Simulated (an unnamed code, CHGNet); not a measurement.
Lattice parameter c of SrO2 (I4/mmm, No. 139; cell taken from a computed entry) at several levels of theory

No measured value is used here.

**Question.** Put these levels in order of the lattice parameter c that they give for SrO2 (I4/mmm, No. 139; cell taken from a computed entry), smallest first: CHGNet-r²SCAN, LDA (unnamed code), PBE-D3(BJ) (unnamed code).

**Answer.** LDA (6.461 Å), CHGNet-r²SCAN (6.624 Å), PBE-D3(BJ) (6.706 Å)

PBE-D3(BJ), CHGNet-r²SCAN: the relaxation could not lower the start's symmetry, so the cell can be a saddle point above a distorted one. The unnamed code's density-functional and Hartree–Fock values are scalar-relativistic unless marked +SOC, with PAW data made under PBE.

Machine-learned potentials (CHGNet-r²SCAN) are trained on DFT data: a solid inside that data is no test of them.
